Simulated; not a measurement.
**Ag on monolayer 1H MoS2, one in a 3x3 cell, started at the site 'hollow S-S-S'**

Host crystal: monolayer 1H MoS2, with a band gap (PBE, scalar-relativistic without spin-orbit coupling).

These are PBE (plane waves to 420 eV, PAW) values and carry that method's errors.

Slab: 28 atoms; k 2x2x1, smearing 0.01 eV, dipole-corrected; 1 atoms held, the rest relaxed; held to the part of the start's symmetry that mesh and held atoms allow; spin-polarised, ending with about 0.5 μB a cell, a value that depends on the mesh; orders that need a larger cell were not tried, no spin-orbit, no U, no dispersion correction. The slab shows no gap over 0.04 eV on its mesh. At the end it is bonded to 3 S. In PBE it is, or lies within 0.03 eV of, the lowest of the starts that converged.

- adsorption energy against an atom of fcc Ag: 2.00 eV
- work function of the top face: 4.04 eV
- change of the step from the bottom to the top vacuum level, against the clean slab: -0.56 eV
- energy released by relaxation: 0.11 eV
- height of the binding atom over the mean of the host atoms within 0.3 Å of the top one: 2.066 Å
- nearest host atoms of the binding atom: S at 2.75 Å, S at 2.75 Å, S at 2.75 Å
- largest move of a host atom: 0.02 Å
- cost: about 9 core-minutes (a rough figure)

A negative adsorption energy means that the adsorbate is more stable on the surface than in its reference.
